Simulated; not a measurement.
Take KI in the rock salt structure (space group Fm-3m, No. 225; a = 7.006 Å) as the base. Axes: x, y, z lie along the cube axes.

Structures relaxed with PBEsol, PAW, 420 eV (scalar-relativistic without spin-orbit coupling).

Base:

Simulated powder pattern, Mo Kα, λ = 0.71073 Å (kinematic, ideal powder, no thermal factors, no anomalous dispersion; the 8 strongest lines at most, above 2 %, up to 2θ = 40°):

```
2θ (°)  I/Imax (%)    hkl
------  ----------  -----
10.08           47  (111)
11.65          100  (200)
16.50           81  (220)
19.37           28  (311)
20.24           30  (222)
26.22           42  (420)
28.78           32  (422)
35.44           20  (442)
```

After one change:

Simulated powder pattern, Mo Kα, λ = 0.71073 Å (kinematic, ideal powder, no thermal factors, no anomalous dispersion; the 8 strongest lines at most, above 2 %, up to 2θ = 40°):

```csv
2θ (°),I/Imax (%)
10.12,69
11.65,100
11.76,49
16.50,40
16.58,80
19.39,28
20.31,45
28.83,32
```

Q: What was done to the base?
A) uniaxial strain ε_zz = +2.50 %
B) uniaxial strain ε_zz = +0.50 %
C) uniaxial strain ε_zz = −2.00 %
D) uniaxial strain ε_zz = −1.00 %

A: D, uniaxial strain ε_zz = −1.00 %. Its volume per atom is 42.55 Å³ against 42.98 Å³, and its space group is I4/mmm (No. 139).

No phonon test of stability was made.
